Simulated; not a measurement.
**zinc-blende BP: the defect Te on the P site (broken-bond start)**

The numbers are results of PBE, PAW (plane waves to 420 eV), not measurements. Cell: 64 sites, 2×2×2; final energies on a 2×2×2 shifted mesh. Sites at the start: the P site; started 0.95 Å off site, one bond broken. Charged cells carry a point-charge image correction with potential alignment at far atoms. Dielectric constants: PBE linear response of the host. Host gap at this level: 1.25 eV. Finite-size and sampling errors can reach tenths of an eV here. Levels are measured in PBE's own, too narrow, gap. Spin–orbit coupling is left out, which can matter for states on the heavy Te atom. Each state is the lowest found from its start. In all three charge states the broken bond re-formed: Te went back to the P site, with four equal Te–B bonds.

```json
[
 {"charge": "+1", "moment (μB)": "not spin-polarised", "largest move off a lattice site (Å)": "0.21", "image correction with alignment (eV)": "0.53"},
 {"charge": "0*", "moment (μB)": "fractional", "largest move off a lattice site (Å)": "0.22", "image correction with alignment (eV)": "–"},
 {"charge": "−1*", "moment (μB)": "not spin-polarised", "largest move off a lattice site (Å)": "0.24", "image correction with alignment (eV)": "–"}
]
```

* At this level the carrier isn't localised at the defect: at charge 0 electrons occupy the conduction band; at charge −1 electrons occupy the conduction band. Such a state is shallow or no state of the defect, and this cell gives it no level.

No other site or start that was run ended lower by more than 0.1 eV.

Flagged in the runs: a doubtful potential alignment.
